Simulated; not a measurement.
The complex Pt vacancy + H interstitial in fcc Pt (the Pt site; off centre in the vacancy) and its isolated parts, neutral cells.

Method: PBE, PAW (plane waves to 420 eV). Cell and caveats: 32-site cell; 6×6×6 shifted k-points; no spin–orbit coupling; not converged in cell size; the relaxation kept the symmetry of the starting site.

| defect | charge | E_f, elements as references (eV) |
|---|---|---|
| Pt vacancy | 0 | 0.79 |
| H interstitial [started at void with 4Pt nearest] | 0 | 0.54 |
| Pt vacancy + H interstitial | 0 | 0.94 |

Binding energy, the parts less the complex: 0.79 + 0.54 − (0.94) = 0.39 eV, bound.
